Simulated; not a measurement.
**Effect of strain tensor (xx, yy, zz, yz, xz, xy) = (+0.23, −0.63, +1.02, +1.33, +0.32, −1.00) % on BaTiO3**

The parent structure is BaTiO3 (space group P4mm, No. 99; a = 3.955 Å, c = 4.044 Å). Axes: x, y, z lie along a, b, c of the conventional cell.

It is then changed as follows: the symmetric strain tensor [0.0023 -0.0099 0.0032; -0.0099 -0.0063 0.0132; 0.0032 0.0132 0.0102]; the atoms relax in the strained cell.

Calculations: DFT with PBEsol, PAW potentials and a 420 eV plane-wave cutoff, spin-orbit coupling left out. Γ-centred 8×8×8 mesh, Fermi–Dirac width 0.05 eV.

```csv
quantity,base,changed,shift
volume per atom,12.65 Å³,12.73 Å³,+0.074 Å³
space group,P4mm (No. 99),P1 (No. 1),–
shortest interatomic distance,1.840 Å,1.835 Å,-0.005 Å
energy relative to the base (free energy F),0 meV/atom,+5.2 meV/atom,+5.2 meV/atom
"pressure (mean of the normal stresses, compression positive)",0.0 kbar,2.6 kbar,+2.55 kbar
band gap,1.85 eV,2.01 eV,+0.16 eV
gap character,–,"indirect, R₂ → Γ",–
smallest direct gap,2.22 eV,2.43 eV,+0.21 eV
largest internal atomic displacement,–,0.059 Å,–
"stress (xx, yy, zz, yz, xz, xy; compression positive)",–,"(0.21, 1.36, -0.80, -2.76, -0.39, 2.54) GPa",–
```

Cost of the whole job for the changed cell (relaxation, final SCF and bands): roughly 7 core-minutes.

No phonon test of stability was made. The final runs are not spin-polarised. k-point labels follow each cell's own Brillouin zone.
